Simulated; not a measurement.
The reference is Sn in the diamond structure (space group Fd-3m, No. 227).

```xyz
2
Lattice="0.0000 3.2832 3.2832 3.2832 0.0000 3.2832 3.2832 3.2832 0.0000" Properties=species:S:1:pos:R:3 pbc="T T T"
Sn     0.0000     0.0000     0.0000
Sn     1.6416     1.6416     1.6416
```

Method: r2SCAN, no spin-orbit coupling.

Before the change:

- Lattice parameter a: 6.566 Å
- Band gap: none (valence and conduction bands touch at Γ)

One thing is altered: cell and atoms relaxed at a pressure of 9 GPa.

Problem. How does this affect the lattice parameter a, hole mass and valley order?

Solution. The lattice parameter a drops by 0.314 Å (6.566 Å → 6.252 Å); the hole mass (degenerate bands, along [100]) amounts to 0.023, 0.17, 0.17 mₑ (at Γ); the valley order (the lowest conduction-band minima on the path, energy above the VBM, named in the base's zone) comes out as L along ⟨111⟩ 0.40 eV; Γ 0.49 eV; a point along ⟨100⟩, about 0.7 Å⁻¹ from Γ 0.58 eV.

The levels and masses belong to the bands next to the band gap. Load acts through the strain it causes; cell and atoms are relaxed under it. Effective masses come from finite differences of ±0.01 Å⁻¹. Stability against distortions was not tested. Grey tin turns to the denser white tin near room temperature already at ambient pressure; that phase was not computed, and the diamond structure at 9 GPa is hypothetical. Spin-orbit coupling, left out here, is strong in tin: it would split the threefold valence-band top and change the hole masses and the energies above the VBM.
